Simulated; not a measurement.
Refining one setting for Ni3Al (Pm-3m, 4 atoms in the cell)

```
Ni3Al
1.0
    3.52716     0.00000     0.00000
    0.00000     3.52716     0.00000
    0.00000     0.00000     3.52716
Al Ni
1 3
Direct
  0.00000   0.00000   0.00000
  0.00000   0.50000   0.50000
  0.50000   0.00000   0.50000
  0.50000   0.50000   0.00000
```
Moments meant for the start (each program seeds them in its own way; μB, in the order of the atoms Al Ni Ni Ni): 0.0 0.5 0.5 0.5.

Method of the run: LDA (PW92), PAW files made with PBE (plane waves).

The starting cell has typed, rounded lattice constants, without a prior relaxation at this level. Its lattice was rescaled by a random factor within 2.5 % of one. The magnetic order is the one reached from the typed start; others were not searched systematically. In the base run, with a pressure of about -8 GPa the cell is away from its equilibrium volume at this level. The program's pressure includes its estimate of the finite-basis (Pulay) stress.

Held fixed: basis.ecutwfc = 420 eV; hamiltonian.xc = lda; hamiltonian.pseudopotentials = {kind: paw} (an earlier, softer set of the program's PAW files); magnetization.spin_polarized = true; scf.occupations.method = cold; scf.occupations.width = 0.2 eV.

The magnetic state is not the same in all runs (site moments differ, or a search went on to a lower state), so steps between rows are not convergence errors alone.

One setting was refined from run 1 to run 13; energies are per atom, relative to the last run.

| run | ΔF (meV/atom) | pressure (GPa) | size of the net moment (μB/atom) | k-points | iterations |
|---|---|---|---|---|---|
| 1 | 2001.8 | 17.60 | 1.25 | 1 | 23 |
| 2 | -43.4 | -8.84 | 0.29 | 4 | 17 |
| 3 | 24.9 | -7.13 | 0.00 | 4 | 21 |
| 4 | -20.4 | -8.73 | 0.00 | 10 | 18 |
| 5 | 1.13 | -8.44 | 0.11 | 10 | 45 |
| 6 | -0.19 | -8.12 | 0.17 | 20 | 34 |
| 7 | 0.73 | -8.18 | 0.15 | 35 | 42 |
| 8 | -0.30 | -8.25 | 0.14 | 35 | 41 |
| 9 | 0.23 | -8.23 | 0.14 | 56 | 38 |
| 10 | -0.02 | -8.26 | 0.14 | 84 | 38 |
| 11 | 0.02 | -8.24 | 0.14 | 120 | 41 |
| 12 | 0.00 | -8.24 | 0.14 | 220 | 40 |
| 13 | 0.00 | -8.24 | 0.14 | 364 | 40 |

The k-points column counts the points left after symmetry. Reading from it, which keyword was swept, and over which values could it have run?

This is not unique; one that fits is kpoints.mp_grid.grid, over 1 1 1, 2 2 2, 3 3 3, 4 4 4, 5 5 5, 6 6 6, 8 8 8, 9 9 9, 10 10 10, 12 12 12, 15 15 15, 18 18 18, 23 23 23.

Keys are those of the program.
